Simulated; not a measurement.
## MoTe2: pressure series

Base system: MoTe2 in the 2H-MoS2 type structure (space group P6_3/mmc, No. 194; layered, stacked along the Cartesian z axis).

```xyz
6
Lattice="3.4966 0.0000 0.0000 -1.7483 3.0282 0.0000 0.0000 0.0000 13.6958" Properties=species:S:1:pos:R:3 pbc="T T T"
Mo     0.0000     2.0188    10.2719
Mo     1.7483     1.0094     3.4240
Te     0.0000     2.0188     1.6069
Te     1.7483     1.0094     8.4548
Te     1.7483     1.0094    12.0890
Te     0.0000     2.0188     5.2411
```

Cell and atoms are relaxed at each pressure.

All numbers come from PBE-D3(BJ), without spin-orbit coupling.

Problem. Only one of these keeps a band gap. Which?
(A) pressure 30 GPa
(B) pressure 15 GPa
(C) pressure −1 GPa

Solution. C, pressure −1 GPa. Computed: pressure 15 GPa: zero; pressure −1 GPa: 0.68 eV; pressure 30 GPa: zero

The mesh was chosen for an insulator and is coarse for the gapless case. Spin-orbit coupling, missing from the scalar runs, can matter with Te. Load acts through the strain it causes; cell and atoms are relaxed under it. Whether these cells are dynamically stable was not tested. No other phases were tried under pressure. All final runs are without spin polarisation. The D3 term's C6 switches between coordination references near this geometry, which can add small steps to energies. A zero or small gap of MoTe2 under pressure 15 GPa can be the functional's error rather than a property of the material.
